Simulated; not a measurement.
Worked example: self-consistent single point of a (001) slab of Tc (cut from a double-hcp parent of space group no. 194, not from the ordinary hcp phase of Tc; 4 atoms in the cell) in the unnamed code.

Method of the run: PBE, PAW files (plane waves; the unnamed code).

```
CELL_PARAMETERS angstrom
      2.73936     0.00000     0.00000
     -1.36968     2.37236     0.00000
      0.00000     0.00000    22.57720
ATOMIC_POSITIONS crystal
  Tc 0.00525 0.99501 0.64532
  Tc 0.00186 0.99641 0.45152
  Tc 0.34310 0.66472 0.35283
  Tc 0.64979 0.34386 0.55033
```

Reference input (self-consistent single point, DFT, PBE, plane waves, PAW files): kpoints.mp_grid.grid = 9 9 1; hamiltonian.xc = pbe; hamiltonian.pseudopotentials = {kind: paw} (the program's default PAW files); scf.occupations.method = fermi_dirac; scf.occupations.width = 0.1 eV. This run's input differs from it in these lines:

```diff
@@ -20,4 +20,4 @@
   occupations:
-    method: fermi_dirac
-    width: 0.1
+    method: methfessel_paxton
+    width: 0.2
 output:
```

Log, with long lists cut:

```
SCF iter   1: F=—  HF=-21592.618338 eV  |F-HF|=—  |Δ(HF+E_count)|=         —  Δρ=4.58e-2  dr2=3.44e1  ethr=3.10e-3  ⟨swp⟩=7.9  Hψ=7343  notcnv=0
all-band conjugate gradients solve this SCF's bands
preconditioner: auto → LDOS
SCF iter   2: F=—  HF=-21590.443505 eV  |F-HF|=—  |Δ(HF+E_count)|=    2.17e0  S|Δr|=    0.00e0  Δρ=3.08e-2  dr2=7.14e0  ethr=3.10e-3  ⟨swp⟩=3.7  Hψ=4090  notcnv=0  defer=30
   [... lines left out ...]
SCF iter   8: F=—  HF=-21590.073126 eV  |F-HF|=—  |Δ(HF+E_count)|=   1.04e-4  S|Δr|=    0.00e0  Δρ=4.19e-5  dr2=7.82e-6  ethr=1.26e-7  ⟨swp⟩=1.7  Hψ=1684  notcnv=0  defer=31
SCF iter   9: F=—  HF=-21590.073126 eV  |F-HF|=—  |Δ(HF+E_count)|=   2.69e-7  S|Δr|=    0.00e0  Δρ=7.98e-6  dr2=2.86e-7  ethr=1.30e-8  ⟨swp⟩=2.3  Hψ=2189  notcnv=0  defer=31
SCF iter  10: F=-21590.073126 eV  HF=-21590.073126 eV  |F-HF|=1.84e-8  |Δ(HF+E_count)|=   2.38e-8  S|Δr|=    0.00e0  Δρ=3.39e-6  dr2=3.25e-8  ethr=1.67e-10  ⟨swp⟩=10.3  Hψ=7654  notcnv=0
SCF 1 converged in 10 iterations: F = -21590.073126 eV  dr2 = 3.25e-8
Stability not checked (fill_not_monotonic)
Free energy (F): -21590.073126 eV
Internal energy: -21590.079332 eV  (E = F + TS)
E sigma→0 (E₀):  -21590.074677 eV
Entropy (-TS):   0.006207 eV (1.552 meV/atom)
Fermi energy:    5.873978 eV
--- Forces (eV/Å), atoms counted from 1 ---
  atom   1  Tc    -0.23903772     0.10810798    -0.79175281
  atom   2  Tc     0.02078464     0.01982888    -1.76977748
  atom   3  Tc    -0.08012731     0.00183032     1.28090221
  atom   4  Tc     0.29837744    -0.12976561     1.28064609
--- Stress (GPa, compression-positive) ---
       -3.021319       0.066944      -0.220337
        0.066944      -2.983364       0.195979
       -0.220337       0.195979      -3.779810
  P = ⅓ Tr σ = -3.2615 GPa (-32.615 kbar)
  The stress holds the Pulay correction. Without it, at fixed plane waves, as pw.x and ABINIT print it: P = -3.2633 GPa
```

The run converged in 10 iterations. Against the reference run the free energy rises by 18.9 meV/atom and the largest force goes from 1.648 to 1.770 eV/Å. The rise in free energy comes from the smearing: extrapolated to zero width, both runs give -21590.07 eV.

The starting cell comes from a database of computed structures (which also holds hypothetical and non-ambient phases and stackings), without a prior relaxation at this level. The slab is cut from that crystal, and its faces are unrelaxed. Its atoms were displaced at random. Spin polarisation is off. Forces in this geometry exceed 1 eV/Å.

Keys are those of the unnamed code.
